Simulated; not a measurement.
Step 2 of the relaxation of Se on the Zn site in zinc-blende ZnSe, charge 0: positions (Å) and forces (eV/Å). Computed with PBE, PAW (plane waves to 420 eV). 2×2×2 shifted k-points, no spin polarisation. The relaxation began from host sites, with small random moves. Other starts of this defect can end lower.

```
64
Lattice="11.4690 0.0000 0.0000 0.0000 0.0000 -11.4690 0.0000 11.4690 0.0000" Properties=species:S:1:pos:R:3:forces:R:3 pbc="T T T"
Se    -0.1092     0.1156     0.1745   -1.7028    1.5336    2.0840
Zn     0.0095     2.8871    -2.9062    0.0749    0.0095   -0.1093
Zn     2.9097     2.9033    -0.0228    0.1132    0.0247   -0.1679
Zn     2.9030    -0.0105    -2.8999   -0.1279   -0.2568    0.0725
Se     1.4303     4.3026    -1.4386   -0.0110   -0.0623    0.0046
Se     1.4415     1.4342    -4.3109    0.0395    0.0468   -0.0188
Se     4.3076     1.4346    -1.4467    0.0352    0.0663    0.0094
Se     4.3048     4.3029    -4.3021   -0.0106   -0.0058   -0.0389
Zn    -0.0011     5.7351    -0.0079   -0.0156    0.0366    0.0199
Zn     0.0134     8.5849    -2.8925    0.3464    0.2223    0.1909
Zn     2.8889     8.5781    -0.0107   -0.1685    0.2167   -0.3252
Zn     2.8703     5.7321    -2.8699   -0.0007    0.0702   -0.0268
Se     1.5359     9.9898    -1.5281    0.6595   -0.9180   -0.9206
Se     1.4411     7.1586    -4.3107   -0.0562   -0.1750   -0.1732
Se     4.3112     7.1568    -1.4446    0.1366   -0.1612    0.0796
Se     4.3210    10.0248    -4.3245    0.1516    0.0539   -0.1241
Zn    -0.0019     0.0034    -5.7268   -0.0108   -0.0071    0.0259
Zn    -0.0097     2.8975    -8.5698   -0.1533    0.0566    0.0284
Zn     2.8686     2.8748    -5.7384   -0.0051   -0.0199    0.0537
Zn     2.9062    -0.0214    -8.5676    0.1068   -0.0738   -0.0139
Se     1.4417     4.3115    -7.1609    0.0043    0.0163   -0.0335
Se     1.5533     1.5580    -9.9262    0.1456   -0.3350   -0.1242
Se     4.3127     1.4441    -7.1629   -0.0029    0.0115    0.0075
Se     4.3068     4.3105   -10.0262    0.0336    0.0195   -0.0155
Zn    -0.0052     5.7335    -5.7383    0.0854    0.0536    0.0712
Zn     0.0117     8.5699    -8.5788    0.1011   -0.1054    0.0048
Zn     2.8692     8.6031    -5.7314   -0.0034   -0.0295    0.0408
Zn     2.8692     5.7417    -8.6055   -0.0324    0.0311    0.0273
Se     1.4299    10.0376    -7.1692   -0.0251    0.0012   -0.0369
Se     1.4376     7.1657   -10.0453   -0.0160    0.0022    0.0477
Se     4.3020     7.1685    -7.1701   -0.0194   -0.0075   -0.0140
Se     4.3045    10.0316   -10.0424    0.0206   -0.0027    0.0529
Zn     5.7347     0.0002    -0.0091   -0.0538    0.0102    0.0172
Zn     5.7370     2.8769    -2.8750   -0.0225   -0.0298    0.0291
Zn     8.5727     2.8898     0.0057    0.0654   -0.0301    0.0389
Zn     8.5690    -0.0149    -2.9113   -0.0561   -0.1536   -0.1591
Se     7.1663     4.3084    -1.4420   -0.0015    0.0047   -0.0103
Se     7.1524     1.4388    -4.3175   -0.0265    0.0136   -0.0299
Se     9.9226     1.5107    -1.5765    0.1983   -0.0057   -0.1440
Se    10.0224     4.3089    -4.3115    0.0181    0.0235   -0.0441
Zn     5.7389     5.7318     0.0010   -0.0661    0.0337   -0.1160
Zn     5.7340     8.5946    -2.8690   -0.0610    0.0122   -0.0342
Zn     8.5668     8.5620    -0.0168   -0.1053   -0.1780   -0.2352
Zn     8.6021     5.7419    -2.8727    0.0054    0.0077    0.0218
Se     7.1612    10.0327    -1.4381    0.0501    0.0030   -0.0010
Se     7.1696     7.1670    -4.3020   -0.0257   -0.0346   -0.0255
Se    10.0375     7.1683    -1.4408   -0.0193   -0.0017   -0.0091
Se    10.0353    10.0269    -4.3074   -0.0579   -0.0240   -0.0475
Zn     5.7301     0.0000    -5.7419   -0.0044   -0.0898    0.0285
Zn     5.7333     2.8702    -8.6045    0.0249   -0.0074    0.0097
Zn     8.5913     2.8692    -5.7359    0.0270   -0.0119    0.0004
Zn     8.5660     0.0133    -8.5764   -0.0370    0.1066    0.0399
Se     7.1691     4.3027    -7.1724   -0.0244   -0.0160   -0.0092
Se     7.1642     1.4349   -10.0399    0.0215   -0.0050   -0.0023
Se    10.0317     1.4308    -7.1676    0.0108    0.0091   -0.0476
Se    10.0334     4.3053   -10.0388    0.0191   -0.0774   -0.0169
Zn     5.7327     5.7339    -5.7420    0.0059    0.0191    0.0366
Zn     5.7286     8.6042    -8.5970   -0.0305    0.0089   -0.0282
Zn     8.5919     8.5948    -5.7341    0.0552    0.0302    0.0269
Zn     8.5950     5.7316    -8.6062    0.0353    0.0080    0.0129
Se     7.1620    10.0226    -7.1653   -0.0087    0.0375    0.0068
Se     7.1537     7.1557   -10.0280   -0.0051    0.0180    0.0188
Se    10.0277     7.1597    -7.1662   -0.0321   -0.0263    0.0119
Se     9.8941     9.9098    -9.9419    0.4088    0.0326   -0.0177
```

The cell's energy here lies 1.02 eV above the relaxed end, reached after 9 steps.
